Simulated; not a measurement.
Consider InAgTe2 in the chalcopyrite structure (space group I-42d, No. 122; a = 6.354 Å, c = 12.637 Å).

Level of theory: LDA/PAW, spin-orbit coupling left out.

Base values:

The band gap is zero.

The change: a hydrostatic pressure of 15 GPa.

### Question
What does the calculation give for the band gap after the change?

### Answer
The band gap changes from zero to 0.54 eV.

### Question
How does this affect the valence-band top at Γ?

### Answer
The valence-band top at Γ (three highest levels, from the VBM) comes out as 0.00, -0.14, -0.14 eV.

### Question
Predict the new electron mass.

### Answer
The electron mass is 0.048 mₑ along c, 0.056 mₑ across (at Γ).

Spin-orbit coupling, missing from the scalar runs, can matter with Te. Load acts through the strain it causes; cell and atoms are relaxed under it. Masses are band curvatures over ±0.01 Å⁻¹ around the edge. Whether these cells are dynamically stable was not tested. Competing high-pressure phases were not computed. All final runs are without spin polarisation. Gaps under 0.05 eV, about the width of the smearing, are given as zero. The zero or small gap of InAgTe2 can change with the level of theory.
